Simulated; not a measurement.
Take Mg2Sn (space group Fm-3m, No. 225; a = 6.746 Å) as the base.

Structures relaxed with Kohn–Sham DFT with the PBEsol functional, run with PAW and 420 eV plane waves, without spin-orbit coupling, earlier PAW set.

Base:

Simulated powder pattern, Cu Kα, λ = 1.54184 Å (kinematic, ideal powder, no thermal factors, no anomalous dispersion; the 8 strongest lines at most, above 2 %, up to 2θ = 90°):

```
2θ (°)  I/Imax (%)    hkl
------  ----------  -----
22.83          100  (111)
26.43           16  (200)
37.72           83  (220)
44.55           50  (311)
59.76           21  (331)
68.10           28  (422)
72.86           15  (333)
85.08           15  (531)
```

Modification: Rh takes the place of Sn on all its sites, then cell and atoms are relaxed.

### Question
Predict the new powder pattern.

### Answer

Simulated powder pattern, Cu Kα, λ = 1.54184 Å (kinematic, ideal powder, no thermal factors, no anomalous dispersion; the 8 strongest lines at most, above 2 %, up to 2θ = 90°):

```json
[
 {"2θ (°)": "25.10", "d (Å)": "3.547", "I/Imax (%)": "100", "hkl": "(111)"},
 {"2θ (°)": "29.07", "d (Å)": "3.072", "I/Imax (%)": "14", "hkl": "(200)"},
 {"2θ (°)": "41.57", "d (Å)": "2.172", "I/Imax (%)": "84", "hkl": "(220)"},
 {"2θ (°)": "49.18", "d (Å)": "1.853", "I/Imax (%)": "46", "hkl": "(311)"},
 {"2θ (°)": "60.25", "d (Å)": "1.536", "I/Imax (%)": "13", "hkl": "(400)"},
 {"2θ (°)": "66.31", "d (Å)": "1.410", "I/Imax (%)": "18", "hkl": "(331)"},
 {"2θ (°)": "75.85", "d (Å)": "1.254", "I/Imax (%)": "26", "hkl": "(422)"},
 {"2θ (°)": "81.38", "d (Å)": "1.182", "I/Imax (%)": "13", "hkl": "(333)"}
]
```

The indices refer to each structure's own conventional cell; one index is shown for lines that coincide.

No phonon test of stability was made. As relaxed here, Mg2Rh is a hypothetical phase, not in the database extracts checked. The final runs are not spin-polarised.
